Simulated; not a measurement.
Consider a 16-atom cell of Ga(P,Sb) started in the zinc blende structure, site fractions P 0.875, Sb 0.125, short-range order -0.14 in the first shell of the mixed sites (0 is random, a negative value favours unlike neighbours), space group F-43m at the end, an ordered arrangement that its symmetry holds. Its start:

```yaml
crystal:
  lattice:
    - [0.00000, 5.58175, 5.58175]
    - [5.58175, 0.00000, 5.58175]
    - [5.58175, 5.58175, 0.00000]
  atoms:
    - { symbol: Ga, position: [0.00100, 0.00100, 0.00100] }
    - { symbol: Ga, position: [0.00100, 0.00100, 0.49699] }
    - { symbol: Ga, position: [0.00100, 0.49699, 0.00100] }
    - { symbol: Ga, position: [0.02718, 0.49094, 0.49094] }
    - { symbol: Ga, position: [0.49699, 0.00100, 0.00100] }
    - { symbol: Ga, position: [0.49094, 0.02718, 0.49094] }
    - { symbol: Ga, position: [0.49094, 0.49094, 0.02718] }
    - { symbol: Ga, position: [0.49094, 0.49094, 0.49094] }
    - { symbol: P, position: [0.12500, 0.12500, 0.12500] }
    - { symbol: P, position: [0.12207, 0.12207, 0.62793] }
    - { symbol: P, position: [0.12207, 0.62793, 0.12207] }
    - { symbol: P, position: [0.12207, 0.62793, 0.62793] }
    - { symbol: P, position: [0.62793, 0.12207, 0.12207] }
    - { symbol: P, position: [0.62793, 0.12207, 0.62793] }
    - { symbol: P, position: [0.62793, 0.62793, 0.12207] }
    - { symbol: Sb, position: [0.62500, 0.62500, 0.62500] }
```

The mixing enthalpy is taken against the end members in the zinc blende type, relaxed in the same cell and mesh.

These are PBE (plane waves to 420 eV, PAW) values and carry that method's errors. Scalar-relativistic, without spin–orbit coupling; with elements this heavy it can move edges by tenths of an eV. Its k-point mesh 4×4×4, Fermi–Dirac width 0.01 eV.

| end member | weight | volume per atom (Å³) | PBE gap (eV) |
|---|---|---|---|
| GaP | 0.875 | 20.88 | 1.57 |
| GaSb | 0.125 | 30.08 | 0.00 |

Task: Predict the alloy's volume, bond lengths, mixing enthalpy and gap.

Result: 
- volume per atom = 21.89 Å³
- Ga–P bonds = 2.405 Å on average, from 2.381 to 2.425 (28)
- Ga–Sb bonds = 2.555 Å on average, from 2.555 to 2.555 (4)
- mixing enthalpy per site of the mixed sublattice = 80 meV
- departure of the mean lattice parameter from Vegard's line = under 0.15 %, inside the noise of the relaxations
- PBE gap over the mesh and listed points off it = 0.69 eV
